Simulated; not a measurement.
Starting structure for a constructed model of the (100) surface of fcc Cu, a pseudomorphic layer of Ga in the host's stacking (bottom of the slab: a bare face, its two planes held).

```yaml
crystal:
  lattice:
    - [2.56680, 0.00000, 0.00000]
    - [0.00000, 2.56680, 0.00000]
    - [0.00000, 0.00000, 27.50000]
  atoms:
    - { symbol: Cu, position: [0.50000, 0.50000, 0.29964] }
    - { symbol: Cu, position: [0.00000, 0.00000, 0.36564] }
    - { symbol: Cu, position: [0.50000, 0.50000, 0.43164] }
    - { symbol: Cu, position: [0.00000, 0.00000, 0.49764] }
    - { symbol: Cu, position: [0.50000, 0.50000, 0.56364] }
    - { symbol: Cu, position: [0.00000, 0.00000, 0.62964] }
    - { symbol: Ga, position: [0.50000, 0.50000, 0.70036] }
```

These are PBE (plane waves to 420 eV, PAW) values and carry that method's errors.

Slab: 7 atoms, 11.0 Å thick at the start; k 15x15x1, smearing 0.1 eV, dipole-corrected; 2 atoms held, the rest relaxed; held to the start's symmetry, so lower structures may exist; no spin, no spin-orbit, no U. Held atoms (counted from 1): 1, 2.

Task: Which atoms move most when this structure relaxes, how far, and what energy is gained?

Result: the energy falls by 0.026 eV. It is one candidate, not shown to be the stable structure of the face. Moves over a fifth of the largest (Å, atoms counted from 1):

| atom | Δx | Δy | Δz |
|---|---|---|---|
| Ga7 | 0.00 | 0.00 | 0.16 |

Path of the relaxation:

```
step  E − E_final (eV)  largest force component (eV/Å)
----  ----------------  ------------------------------
1                0.026                           0.369
2                0.009                           0.204
3                0.000                           0.027
4                0.000                           0.002
```
